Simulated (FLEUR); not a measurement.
Worked example: self-consistent single point of Cu (Fm-3m, 1 atom in the cell) in FLEUR.

Level of theory: PBE, all-electron FLAPW (FLEUR), scalar-relativistic valence run with FLEUR.

The change in words: lattice scaled by 0.98. Reference geometry:
```
CELL_PARAMETERS angstrom
      0.00000     1.80500     1.80500
      1.80500     0.00000     1.80500
      1.80500     1.80500     0.00000
ATOMIC_POSITIONS crystal
  Cu 0.00000 0.00000 0.00000
```

Reference input (self-consistent single point, DFT, PBE, all-electron FLAPW (FLEUR), scalar-relativistic valence): Kmax = 3.6 1/bohr; GmaxXC = 14.4 1/bohr; xcFunctional = pbe; jspins = 1; l_soc = F; mode = gauss; fermiSmearingEnergy = 0.00734986 Htr; mesh (inpgen div1-3) = 21 21 21; inpgen gamma flag = false; Gmax = 14.4 1/bohr; numbands = 0; maxIterBroyd = 25. This run's input differs from it in these lines:

```diff
@@ -5,4 +5,4 @@
 0.7071067812 -0.0000000000 0.7071067812
-0.7071067812 0.7071067812 -0.0000000000
-4.8238197479
+0.7071067812 0.7071067812 0.0000000000
+4.7273433529
 1.0 1.0 1.0
@@ -42,5 +42,5 @@
          <bravaisMatrix>
-            <row-1>    0.0000000000000000     3.4109556550265645     3.4109556550265645</row-1>
-            <row-2>    3.4109556550265645     0.0000000000000000     3.4109556550265645</row-2>
-            <row-3>    3.4109556550265645     3.4109556550265645     0.0000000000000000</row-3>
+            <row-1>    0.0000000000000000     3.3427365418963348     3.3427365418963348</row-1>
+            <row-2>    3.3427365418963348     0.0000000000000000     3.3427365418963348</row-2>
+            <row-3>    3.3427365418963348     3.3427365418963348     0.0000000000000000</row-3>
          </bravaisMatrix>
```

Output (repeated stretches shortened):

```
 Iteration:     1   Distance:      41.74530080 me/bohr^3
 Iteration:     2   Distance:      31.17411180 me/bohr^3
 Iteration:     3   Distance:       8.58246388 me/bohr^3
 Iteration:     4   Distance:      10.17951023 me/bohr^3
 Iteration:     5   Distance:       1.24697926 me/bohr^3
   [... 3 lines left out ...]
 Iteration:     9   Distance:       0.01876785 me/bohr^3
 Iteration:    10   Distance:       0.00229652 me/bohr^3
 Iteration:    11   Distance:       0.00015874 me/bohr^3
 Iteration:    12   Distance:       0.00000921 me/bohr^3
 Run finished successfully
 Stop message:
   Structural relaxation: Done

[file out, last iteration]
             iter=     13
[...]
          total density-effective poten   -2.6288787631E+03
          total charge density-energy d   -6.7650225253E+01
 Updated energy parameters for spin:           1
[...]
 fermi energy and band-weighting factors:
    1.193972

[...]
FERMIE:
          first approx. to ef    (T=0)  :   0.345776 htr   (energy of the highest occ. eigenvalue)
          number of occ. states  (T=0)  :       1589
          first approx. to seigv (T=0)  :   2.451339 htr
          sum of weights of occ. states :   5.502430
          sum of semicore charge        :   0.000000 e
          fermi energy=   0.34433 har   work function=  -9.36958 ev
          number of valence electrons=  11.00000
   [... lines left out ...]
          total moment                 =     0.00000
 Direct bandgap for spin            1 :    6.6320768606965341E-002  Htr
   [... lines left out ...]
 ---->    (input%tkb*entropy) TS=              0.0000000000 htr
 ---->    free energy=                     -1655.0317435714 htr
      extrapolation for T->0
 ---->    total electron energy=           -1655.0317435714 htr
 ***** TOTAL FORCES ON ATOMS *****
 TOTAL FORCE FOR ATOM TYPE=  1  X=  0.000   Y=  0.000   Z=  0.000
                       FX_TOT= 0.000000 FY_TOT= 0.000000 FZ_TOT= 0.000000
 Structural relaxation: Done
```

The run converged in 12 iterations. FLEUR gives forces in its relaxation mode, with a further iteration, so its stop message speaks of a relaxation. 

The starting cell has typed, rounded lattice constants, without a prior relaxation at this level. For this run, on top of that: lattice scaled by 0.98. Spin polarisation is off. Values depend on the basis (sphere radii, cutoffs, local orbitals), which need not be converged. The log's line on a gap gives a spacing of levels on this mesh, which the program prints for metals too. With this Gaussian smearing the program prints TS = 0, so its lines on the free energy and the extrapolation to T->0 both give the internal energy. Its "work function" is only the Fermi energy with the sign reversed, since a bulk cell has no vacuum level.

These are the values that this program gave, and no reference: the default basis lacks the next d shell.

Cost on one core of a shared machine: roughly 30 s.
